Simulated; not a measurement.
Consider HgSe in the zinc blende structure (space group F-43m, No. 216; a = 6.260 Å). Axes: x, y, z lie along the cube axes.

Calculations: PBE (plane waves to 420 eV, PAW, scalar-relativistic without spin-orbit coupling).

Before the change:

- Band gap = zero

It is then changed as follows: tensor shear ε_xy = +2.00 % (engineering shear γ = 0.0400), atoms relaxed at fixed cell.

Problem. What does the calculation give for the largest internal atomic displacement after the change?

Solution. The largest internal atomic displacement is 0.027 Å.

Problem. What happens to the energy relative to the base?

Solution. The energy grows by 3.3 meV/atom.

Problem. Predict the new band gap.

Solution. The band gap stays zero.

Spin-orbit coupling, missing from the scalar runs, can matter with Hg. The cells carry an imposed strain or load. Whether these cells are dynamically stable was not tested. All final runs are without spin polarisation. The zero or small gap of HgSe can change with the level of theory.

The program is a first-principles code.
